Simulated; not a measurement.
Start of a relaxation of GaP0.125As0.875 (wurtzite type, (0001) cell of 16 atoms) strained to GaP (held in plane at the lattice of GaP; the alloy is one fixed pattern in a 16-atom cell, repeated, and so ordered):

```yaml
crystal:
  lattice:
    - [7.76319, 0.00000, 0.00000]
    - [-3.88160, 6.72312, 0.00000]
    - [0.00000, 0.00000, 6.81257]
  atoms:
    - { symbol: Ga, position: [0.16667, 0.33333, 0.00000] }
    - { symbol: Ga, position: [0.16667, 0.83333, 0.00000] }
    - { symbol: Ga, position: [0.66667, 0.33333, 0.00000] }
    - { symbol: Ga, position: [0.66667, 0.83333, 0.00000] }
    - { symbol: P, position: [0.16667, 0.33333, 0.37600] }
    - { symbol: As, position: [0.16667, 0.83333, 0.37600] }
    - { symbol: As, position: [0.66667, 0.33333, 0.37600] }
    - { symbol: As, position: [0.66667, 0.83333, 0.37600] }
    - { symbol: Ga, position: [0.33333, 0.16667, 0.50000] }
    - { symbol: Ga, position: [0.33333, 0.66667, 0.50000] }
    - { symbol: Ga, position: [0.83333, 0.16667, 0.50000] }
    - { symbol: Ga, position: [0.83333, 0.66667, 0.50000] }
    - { symbol: As, position: [0.33333, 0.16667, 0.87600] }
    - { symbol: As, position: [0.33333, 0.66667, 0.87600] }
    - { symbol: As, position: [0.83333, 0.16667, 0.87600] }
    - { symbol: As, position: [0.83333, 0.66667, 0.87600] }
```

These are PBE (plane waves to 420 eV, PAW) values and carry that method's errors. Scalar-relativistic, without spin–orbit coupling. Its k-point mesh 5×5×5, Fermi–Dirac width 0.01 eV.

Held fixed: cell quantities a, b, angles; free forces relaxed under 0.015 eV/Å.

**Question.** What does it relax into, and how much energy is released?

**Answer.** The energy falls by 0.263 eV, and the end has space group P3m1, which the start had and the run cannot lower.

```yaml
crystal:
  lattice:
    - [7.76319, 0.00000, 0.00000]
    - [-3.88160, 6.72312, 0.00000]
    - [0.00000, 0.00000, 6.72858]
  atoms:
    - { symbol: Ga, position: [0.16667, 0.33333, 0.01738] }
    - { symbol: Ga, position: [0.16712, 0.83356, 0.00293] }
    - { symbol: Ga, position: [0.66644, 0.33288, 0.00293] }
    - { symbol: Ga, position: [0.66644, 0.83356, 0.00293] }
    - { symbol: P, position: [0.16667, 0.33333, 0.37398] }
    - { symbol: As, position: [0.16765, 0.83383, 0.37093] }
    - { symbol: As, position: [0.66617, 0.33235, 0.37093] }
    - { symbol: As, position: [0.66617, 0.83383, 0.37093] }
    - { symbol: Ga, position: [0.32952, 0.17048, 0.50251] }
    - { symbol: Ga, position: [0.32952, 0.65904, 0.50251] }
    - { symbol: Ga, position: [0.84096, 0.17048, 0.50251] }
    - { symbol: Ga, position: [0.83333, 0.66667, 0.50247] }
    - { symbol: As, position: [0.33170, 0.16830, 0.87172] }
    - { symbol: As, position: [0.33170, 0.66340, 0.87172] }
    - { symbol: As, position: [0.83660, 0.16830, 0.87172] }
    - { symbol: As, position: [0.83333, 0.66667, 0.86990] }
```
